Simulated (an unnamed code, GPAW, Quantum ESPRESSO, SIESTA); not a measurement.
CsTlF₃ (R3m, 5 atoms in the cell) computed with different codes at matched settings

Self-consistent single point, at a second geometry (lattice scaled by 0.98). First geometry:

```
CELL_PARAMETERS angstrom
      3.38694     1.95545     2.76513
     -3.38694     1.95545     2.76513
      0.00000    -3.91091     2.76513
ATOMIC_POSITIONS crystal
  Cs 0.04723 0.04723 0.04723
  Tl 0.54689 0.54689 0.54689
  F  0.54650 0.54650 0.04688
  F  0.04688 0.54650 0.54650
  F  0.54650 0.04688 0.54650
```

Shared settings, as the unnamed code writes them: kpoints.mp_grid.grid = 6 6 6; scf.occupations.method = gaussian; scf.occupations.width = 0.0147 Ry. Potentials and cutoffs stand in the table.

```csv
code,model,ΔF from the first geometry (meV/atom),pressure (GPa),cutoff
SIESTA,"LDA PW92, numerical atomic orbitals DZP, PseudoDojo LDA standard norm-conserving potentials (rewritten from UPF to PSML)",-27.3,-2.00,grid 400 Ry
unnamed code,"LDA (PW92), PAW files made with PBE",-31.7,-3.02,default
GPAW,"LDA (Perdew-Wang 92), GPAW PAW datasets LDA (gpaw-data 1.0.1)",-33.0,–,950 eV
Quantum ESPRESSO,"LDA (PZ), GBRV 1.5 ultrasoft (LDA) pseudopotentials",-31.9,-3.45,40 Ry
```

A dash marks a value that a program does not give, or that is left out as unsure.

On the unnamed code's run: spin-orbit coupling is off.

The spread over the programs that give each value: ΔF from the first geometry within 5.7 meV/atom; pressure within 1.45 GPa.

SIESTA uses small atom-centred bases, whose incompleteness enters pressures, forces and empty levels differently from a plane-wave cutoff. The unnamed code's pressure is given at a fixed set of plane waves, as the other plane-wave codes print theirs; with its correction for the finite basis it is -2.71 GPa (the shift of 0.31 GPa shows how far the cutoff is from converged). The pressure of GPAW is left out: its cutoff lies under the one at which its stress was checked. The same LDA comes in different parametrisations, which differ slightly. In the pressure, SIESTA (by 1.24) lies more than 1 GPa from the median of the plane-wave programs.

The starting cell comes from a database of computed structures (which also holds hypothetical and non-ambient phases and stackings), without a prior relaxation at this level. This one is a hypothetical, nearly cubic perovskite with a single Tl site, so all Tl atoms are alike, whereas real CsTlF₃ is charge-ordered, with Tl⁺ and Tl³⁺ on different sites. For this run, on top of that: lattice scaled by 0.98.

Left out of this page: CP2K and Elk (unsound by tests on forces, stress, charge or solver warnings); FLEUR (not drawn, or without a comparable value).

Keys are those of the unnamed code.
